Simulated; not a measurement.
This concerns the energy of one form of CaTiO3 over another. The value is E(A) − E(B), in meV per atom.

A: CaTiO3 (R-3c), 10 atoms in the cell; this is a structure built by hand that this text hasn't matched to a measured one; spin state with PBE: run without spin, k-point mesh 8×8×8 on the run's own vectors.
```yaml
crystal:
  lattice:
    - [2.73224, 1.57746, 4.43353]
    - [-2.73224, 1.57746, 4.43353]
    - [0.00000, -3.15492, 4.43353]
  atoms:
    - { symbol: Ca, position: [0.75000, 0.75000, 0.75000] }
    - { symbol: Ca, position: [0.25000, 0.25000, 0.25000] }
    - { symbol: Ti, position: [0.00000, 0.00000, 0.00000] }
    - { symbol: Ti, position: [0.50000, 0.50000, 0.50000] }
    - { symbol: O, position: [0.32009, 0.17991, 0.75000] }
    - { symbol: O, position: [0.17991, 0.75000, 0.32009] }
    - { symbol: O, position: [0.75000, 0.32009, 0.17991] }
    - { symbol: O, position: [0.67991, 0.82009, 0.25000] }
    - { symbol: O, position: [0.82009, 0.25000, 0.67991] }
    - { symbol: O, position: [0.25000, 0.67991, 0.82009] }
```

B: CaTiO3 (cubic perovskite, Pm-3m), 5 atoms in the cell; spin state with PBE: run without spin, k-point mesh 10×10×10 on the run's own vectors.
```xyz
5
Lattice="3.8824 0.0000 0.0000 0.0000 3.8824 0.0000 0.0000 0.0000 3.8824" Properties=species:S:1:pos:R:3 pbc="T T T"
Ca     0.0000     0.0000     0.0000
Ti     1.9412     1.9412     1.9412
O      1.9412     1.9412     0.0000
O      1.9412     0.0000     1.9412
O      0.0000     1.9412     1.9412
```

All numbers come from an electronic-structure code, plane waves with PAW, its PAW set soft_1, cutoff 420 eV. The structures are at rest with PBE; other levels are single points on them. Neutral cells; Fermi-Dirac smearing of at most 0.05 eV in the solids, energies taken to zero width. The lattices are those relaxed with PBE, so at other levels the solids can be strained, which adds to the spread. Space groups of crystals are read within 0.01 Å. No zero-point or thermal terms. No structure search was made; lower ones may exist. No phonons were computed, so the higher form may be unstable once its symmetry is let go.

**Question.** Estimate the value that LDA returns for this input.

**Answer.** -63 meV/atom for A less B, so CaTiO3 (R-3c) (A) lies lower.

**Question.** What do the other levels give, and how wide is the spread?

**Answer.** 
| Functional | value (meV/atom) | less LDA |
|---|---|---|
| PBEsol | -55 | 8 |

The levels shown span 8 meV/atom, from LDA (-63) to PBEsol (-55).
